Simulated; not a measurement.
Element substitutions in AlCr2C

The reference is AlCr$_{2}$C (space group P6_3/mmc, No. 194; non-magnetic).

```xyz
8
Lattice="2.8118 0.0000 0.0000 -1.4059 2.4351 0.0000 0.0000 0.0000 12.5992" Properties=species:S:1:pos:R:3 pbc="T T T"
Al     0.0000     1.6234     9.4494
Al     1.4059     0.8117     3.1498
Cr     0.0000     1.6234     1.0630
Cr     1.4059     0.8117     7.3626
Cr     1.4059     0.8117    11.5362
Cr     0.0000     1.6234     5.2366
C      0.0000     0.0000     0.0000
C      0.0000     0.0000     6.2996
```

Each row replaces one element on all its sites; cell and atoms are relaxed.

Calculations: unnamed code, PBEsol, PAW, cutoff 420 eV, scalar-relativistic without spin-orbit coupling.

```json
[
 {"variant": "base", "lattice parameter a": "2.812 Å", "c/a ratio": "4.481"},
 {"variant": "Al → Si", "lattice parameter a": "2.835 Å", "c/a ratio": "4.172"},
 {"variant": "C → Be", "lattice parameter a": "2.564 Å", "c/a ratio": "6.330"},
 {"variant": "C → O", "lattice parameter a": "2.703 Å", "c/a ratio": "5.015"}
]
```

Stability against distortions was not tested. As relaxed here, BeAlCr2 and AlCr2O are hypothetical phases, not in the database extracts checked. Cr moments started at 4 μB vanished in the base and C → Be, and fell to about 0.14 μB per Cr in Al → Si and 1.2 μB in C → O. No Hubbard U is applied. Cr2SiC ended weakly ferromagnetic and AlCr2O ferromagnetic; no antiferromagnetic state is compared here, so the lowest magnetic order is not established. Spin-polarised in the final run: Cr2SiC and AlCr2O; the other runs are not. BeAlCr2 changed shape or symmetry markedly on relaxing and may have left the parent's structure type.
